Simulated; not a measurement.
Start of a relaxation of (BAs)2/(GaN)10 zinc blende (111) superlattice on GaN (GaN held in this type, which need not be the stable form):

```
CELL_PARAMETERS angstrom
      3.21632     0.00000     0.00000
     -1.60816     2.78542     0.00000
      0.00000     0.00000    32.02369
ATOMIC_POSITIONS crystal
  B  0.00000 0.00000 0.00000
  As 0.00000 0.00000 0.06748
  B  0.33333 0.66667 0.08997
  As 0.33333 0.66667 0.15745
  Ga 0.66667 0.33333 0.17895
  N  0.66667 0.33333 0.24045
  Ga 0.00000 0.00000 0.26095
  N  0.00000 0.00000 0.32246
  Ga 0.33333 0.66667 0.34296
  N  0.33333 0.66667 0.40446
  Ga 0.66667 0.33333 0.42496
  N  0.66667 0.33333 0.48647
  Ga 0.00000 0.00000 0.50697
  N  0.00000 0.00000 0.56847
  Ga 0.33333 0.66667 0.58898
  N  0.33333 0.66667 0.65048
  Ga 0.66667 0.33333 0.67098
  N  0.66667 0.33333 0.73249
  Ga 0.00000 0.00000 0.75299
  N  0.00000 0.00000 0.81449
  Ga 0.33333 0.66667 0.83499
  N  0.33333 0.66667 0.89650
  Ga 0.66667 0.33333 0.91700
  N  0.66667 0.33333 0.97850
```

Calculation: PBE (plane waves to 420 eV, PAW). Spin–orbit coupling is left out. Its k-point mesh 9×9×1, Fermi–Dirac width 0.01 eV.

Held fixed: cell quantities a, b, angles; free forces relaxed under 0.02 eV/Å.

Task: What does it relax into, and how much energy is released?

Result: The energy falls by 4.550 eV, and the end has space group P3m1, which the start had and the run cannot lower.

```
CELL_PARAMETERS angstrom
      3.21632     0.00000     0.00000
     -1.60816     2.78542     0.00000
      0.00000     0.00000    34.38311
ATOMIC_POSITIONS crystal
  B  0.00000 0.00000 0.97210
  As 0.00000 0.00000 0.03220
  B  0.33333 0.66667 0.05468
  As 0.33333 0.66667 0.11449
  Ga 0.66667 0.33333 0.21238
  N  0.66667 0.33333 0.27112
  Ga 0.00000 0.00000 0.28984
  N  0.00000 0.00000 0.34718
  Ga 0.33333 0.66667 0.36621
  N  0.33333 0.66667 0.42350
  Ga 0.66667 0.33333 0.44260
  N  0.66667 0.33333 0.49988
  Ga 0.00000 0.00000 0.51898
  N  0.00000 0.00000 0.57626
  Ga 0.33333 0.66667 0.59536
  N  0.33333 0.66667 0.65264
  Ga 0.66667 0.33333 0.67174
  N  0.66667 0.33333 0.72903
  Ga 0.00000 0.00000 0.74812
  N  0.00000 0.00000 0.80541
  Ga 0.33333 0.66667 0.82450
  N  0.33333 0.66667 0.88183
  Ga 0.66667 0.33333 0.90078
  N  0.66667 0.33333 0.95856
```
